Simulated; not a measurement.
Take GaN in the wurtzite structure (space group P6_3mc, No. 186; a = 3.2186 Å, c = 5.2435 Å) as the base.

The values are results of plane-wave PAW DFT at the PBE level (unnamed code 420 eV), spin-orbit coupling left out, earlier PAW set, not measurements.

Base values:

| Item | Value |
|---|---|
| Gap character | direct at Γ |
| Gap between the host's bands | 1.71 eV |

Now apply this change: 0.470 holes added to each cell, a density of 1.0×10^22 cm⁻³, with a uniform compensating background at fixed cell and a 300 K Fermi–Dirac width.

Estimate the effect on the Fermi level from band edge, gap character and gap between the host's bands.

The Fermi level relative to the doped band's edge (positive inside the band; to 0.05 eV) comes out as +0.55 eV; the gap character is still direct at Γ; the gap between the host's bands rises by 0.24 eV, from 1.71 eV to 1.95 eV.

Carriers are added with a uniform compensating background; total energy and stress of such cells depend on the potential's zero and are not compared; many-body gap narrowing is missing at this level. Whether these cells are dynamically stable was not tested.
